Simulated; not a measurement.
Consider the following.

```
AsB
1.0
    0.00000     2.33851     2.40732
    2.33851     0.00000     2.40732
    2.33851     2.33851     0.00000
B As
1 1
Direct
  0.00000   0.00000   0.00000
  0.25000   0.25000   0.25000
```

All values below come from PBE with spin-orbit coupling, rigid bands (plane waves, PAW). Condition of this run: biaxial stress in (001) of 6.4 GPa (compression positive) (the target of the relaxation). Geometry: cell and atoms relaxed with PBEsol, then loaded as said.

Task: Predict the electron conductivity mass (n e² τ/σ) at 300 K, by direction if it differs.

Result: 0.37 (x), 0.37 (y), 0.23 (z) mₑ.

Task: Predict the hole conductivity mass (n e² τ/σ) at 300 K, by direction if it differs.

Result: 0.34 (x), 0.34 (y), 0.26 (z) mₑ.

Task: And the band gap?

Result: 0.86 eV at this level; semilocal functionals usually fall short of the measured gap.

Rigid bands, one relaxation time for all states, no polarons. Geometry: cell and atoms relaxed with PBEsol.
